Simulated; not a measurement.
Structure of amorphous tantalum oxide (Ta16O39) (periodic cell):

```xyz
55
Lattice="9.1643 0.0581 -0.0824 0.0581 9.0153 0.0354 -0.0824 0.0354 9.3423" Properties=species:S:1:pos:R:3 pbc="T T T"
Ta     6.5611     1.6227     7.6027
Ta     9.0007     1.9226     3.1253
Ta     5.4100     1.7675     4.0705
Ta     8.4159     4.6683     6.6346
Ta     2.0799     8.4092     9.0214
Ta     7.4277     4.9979     3.2731
Ta     1.8275     0.4587     5.3372
Ta     7.7899     7.1687     8.2915
Ta     7.3542     7.7528     2.5333
Ta     3.0365     2.7675     8.1540
Ta     2.5249     3.6602     5.0001
Ta     1.7278     6.6528     2.8506
Ta     4.3460     5.8605     7.6364
Ta     4.7701     7.6294     4.2777
Ta     0.2640     4.0216     0.8910
Ta     5.6277     3.4215     1.1902
O      2.7870     1.1061     9.1192
O      1.4730     3.5239     8.8380
O      0.0359     0.9976     5.0097
O      8.2575     6.6332     6.5251
O      4.3685     6.8607     6.0405
O      6.1545     5.8035     7.9283
O      7.4935     4.3298     1.2058
O      4.3721     3.1940     4.7472
O      1.4725     5.3577     1.4152
O      2.4003     5.1350     3.9160
O      5.6171     4.7415     2.6323
O      0.2041     8.0104     8.8751
O      2.3016     2.1485     6.4855
O      4.2741     4.1213     9.2092
O      3.7647     6.9643     2.9459
O      6.5609     2.0805     0.1521
O      7.9210     2.9439     7.3765
O      1.8615     2.1917     3.9305
O      6.8544     8.7629     7.8000
O      3.3454     4.4388     6.8233
O      7.0245     7.2826     0.7795
O      9.1563     3.9699     2.9710
O      4.6397     2.2324     2.2022
O      0.8583     4.2968     5.9230
O      1.9321     8.6462     7.0527
O      5.8652     8.9552     3.2391
O      1.7569     7.8916     4.3852
O      6.4952     6.7273     4.0928
O      3.4161     7.0454     8.7899
O      7.0848     2.4489     3.2120
O      8.7049     5.2959     8.5930
O      1.9219     8.0556     1.5458
O      3.9016     0.4195     4.7077
O      4.7750     2.0969     7.5212
O      6.4057     1.4152     5.6211
O      0.4024     2.1419     1.3604
O      8.8989     6.5456     3.1629
O      8.5688     0.1657     2.5019
O      7.2827     4.4535     5.1438
```

The numbers are results of PBE, scalar-relativistic without spin-orbit coupling (plane waves to 420 eV, PAW), not measurements. The usual formal charges leave 2 electrons over, so the level spacing at the Fermi energy parts defect or band states and needn't be the band gap.

The cell was made by melting and quenching with the CHGNet potential and then relaxed with DFT. O atoms were pushed apart under 1.9 Å during the dynamics, to hinder bonds among them. The hot cell started wider than the set density and was brought back towards it in steps. It is the lowest in DFT energy of 2 quenches. It is a model cell: composition and starting density were chosen by hand, and all elements were melted together. No dispersion term was used. A short ab initio anneal came between quench and relaxation. Its density started from a set value of 7.57 and ended at 7.57 g/cm³. The simulated quench (nominally 95 K/ps over its main leg) is rapid and tends to freeze in more defects than a deposited or slowly cooled glass has. A cell of this size samples the disorder only roughly. The volume was held where the preparation left it and the shape relaxed, at a PBE pressure of 3.5 GPa. Stress components on the final sampling reach 3.6 GPa. On a 2×2×2 Γ-centred mesh force components of up to 0.30 eV/Å stay, since the relaxation ran on the zone centre alone.

Cut-offs for bonds: Ta-Ta 3.12 Å, Ta-O 2.42 Å, O-O 1.58 Å. Two cations that share two anions don't count as bonded, nor two that share one unless they lie closer than Ta-Ta 3.04 Å.

Give the coordination numbers, mean bond lengths and angles.


| Item | Value |
|---|---|
| Mean coordination of Ta by anions | 5.56 (7 with 5, 9 with 6) |
| Mean coordination of O | 2.28 (28 with 2, 11 with 3) |
| Mean Ta-O bond | 1.986 Å (spread 0.106 Å, 89 counted) |
| Bond angle at Ta | mean 104.8°, spread 27.7° |
| Bond angle at O | mean 127.6°, spread 22.7° |

List the pairs of like atoms that count as bonded by the rules above.

There are none by these rules.
